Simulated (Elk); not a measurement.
A self-consistent single point of ZrN (Fm-3m, 2 atoms in the cell) with Elk.

Computed with PBEsol, all-electron FP-LAPW, Elk's shipped species files, default APW+lo basis (Elk).

```
ZrN
1.0
    0.00000     2.30390     2.30390
    2.30390     0.00000     2.30390
    2.30390     2.30390     0.00000
Zr N
1 1
Direct
  0.50000   0.50000   0.50000
  0.00000   0.00000   0.00000
```

Reference input (self-consistent single point, DFT, PBEsol, all-electron FP-LAPW, Elk's shipped species files, default APW+lo basis): xctype = 22; rgkmax = 7; stype = 1; swidth = 0.00367493 Ha; ngridk = 12 12 12; rmtscf = 0.93. This run's input differs from it in these lines:

```diff
@@ -7,3 +7,3 @@
 rgkmax
-  7.0
+  8.0
```

Output, abridged:

```
│ Self-consistent loop started │
│ Loop number : 1 │
 total energy                :     -3652.99304413
│ Loop number : 2 │
 total energy                :     -3653.09638847
RMS change in Kohn-Sham potential (target) :    1.852314346     (  0.1000000000E-05)
Absolute change in total energy (target)   :   0.1033443389     (  0.1000000000E-03)
│ Loop number : 3 │
 total energy                :     -3652.98088488
RMS change in Kohn-Sham potential (target) :    1.817910034     (  0.1000000000E-05)
Absolute change in total energy (target)   :   0.8966750493E-01 (  0.1000000000E-03)
│ Loop number : 4 │
   [... lines left out ...]
Absolute change in total energy (target)   :   0.7348486406E-04 (  0.1000000000E-03)
│ Loop number : 15 │
 total energy                :     -3651.93524117
RMS change in Kohn-Sham potential (target) :   0.2051767637E-05 (  0.1000000000E-05)
Absolute change in total energy (target)   :   0.6357723714E-04 (  0.1000000000E-03)
│ Loop number : 16 │
 total energy                :     -3651.93522629
RMS change in Kohn-Sham potential (target) :   0.2831225646E-06 (  0.1000000000E-05)
Absolute change in total energy (target)   :   0.3078055215E-04 (  0.1000000000E-03)
Convergence targets achieved

│ Loop number : 17 │

Energies :
 Fermi                       :     0.481229096845
 total energy                :     -3651.93522985

Density of states at Fermi energy :    2.719119763
 (states/Hartree/unit cell)

Estimated indirect band gap :   0.6017999832E-02
 from k-point     18 to k-point     55
Estimated direct band gap   :   0.2183015039E-01
 at k-point     18

Charges :
 core                        :    30.00000000
 valence                     :    17.00000000
 interstitial                :    3.210768896
 muffin-tins (core leakage)
  species :    1 (Zr)
   atom    1                 :    37.62327944     (  0.1054959277E-04)
  species :    2 (N)
   atom    1                 :    6.165951660     (  0.7229088195E-06)
 total in muffin-tins        :    43.78923110
 total calculated charge     :    47.00388733
 total charge                :    47.00000000
 error                       :   0.3887329125E-02

│ Self-consistent loop stopped │
```

The run converged in 17 iterations. The count includes the last loop, which Elk runs after its targets are met. Against the reference run the total energy drops by 54.1 meV/atom.

The starting cell comes from a database of computed structures (which also holds hypothetical and non-ambient phases and stackings), without a prior relaxation at this level. Its lattice was rescaled by a random factor within 2.5 % of one. Values depend on the basis (sphere radii, cutoffs, local orbitals), which need not be converged. The log's line on a gap gives a spacing of levels on this mesh, which the program prints for metals too.
